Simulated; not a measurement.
## A computed series for WSi2: response to strain

Base system: WSi$_{2}$ (space group I4/mmm, No. 139; relaxed with 0.1 eV smearing).

```
WSi2
1.0
   -1.61459     1.61459     3.93512
    1.61459    -1.61459     3.93512
    1.61459     1.61459    -3.93512
W Si
1 2
Direct
  0.00000   0.00000   0.00000
  0.33452   0.33452   0.00000
  0.66548   0.66548   0.00000
```

Cartesian axes are those of the cell as printed.

Strains are applied to the cell and any free atomic positions relax.

Computed with an electronic-structure code, PBE, PAW, cutoff 420 eV, without spin-orbit coupling, earlier PAW set.

Candidates:
(a) uniaxial strain ε_xx = +4.76 %
(b) strain tensor (xx, yy, zz, yz, xz, xy) = (−1.89, −0.55, −0.10, −0.78, +0.23, +0.04) %
(c) uniaxial strain ε_zz = +4.45 %
(d) strain tensor (xx, yy, zz, yz, xz, xy) = (+1.29, −0.68, −0.06, +0.01, −0.27, +1.60) %
(e) strain tensor (xx, yy, zz, yz, xz, xy) = (+1.17, +1.44, −2.72, −0.31, −0.55, −1.59) %

Notes on the quantities. energy relative to the base: free energy F.

Task: Order them by energy relative to the base, lowest first.

Result: (b) strain tensor (xx, yy, zz, yz, xz, xy) = (−1.89, −0.55, −0.10, −0.78, +0.23, +0.04) % (+11 meV/atom), (d) strain tensor (xx, yy, zz, yz, xz, xy) = (+1.29, −0.68, −0.06, +0.01, −0.27, +1.60) % (+11 meV/atom), (e) strain tensor (xx, yy, zz, yz, xz, xy) = (+1.17, +1.44, −2.72, −0.31, −0.55, −1.59) % (+29 meV/atom), (a) uniaxial strain ε_xx = +4.76 % (+36 meV/atom), (c) uniaxial strain ε_zz = +4.45 % (+38 meV/atom)

No phonon test of stability was made. All final runs are without spin polarisation.
